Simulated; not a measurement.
**Rock-salt TaC: LO phonon frequency at L by level of theory**

No measured value is used here.

```
level (code)     value (cm⁻¹)  cell (Å³/atom)
---------------  ------------  --------------
LDA              703           10.75
PBE              ___           11.21
PBEsol           693           10.94
```

Task: Complete the blanks.

Result: 
- PBE, value (cm⁻¹): 673

Density-functional levels without +SOC have no spin–orbit coupling. Each level is taken at its own relaxed cell. Cutoffs differ between the levels. The program's density-functional and Hartree–Fock values are scalar-relativistic unless marked +SOC, with PAW data made under PBE.
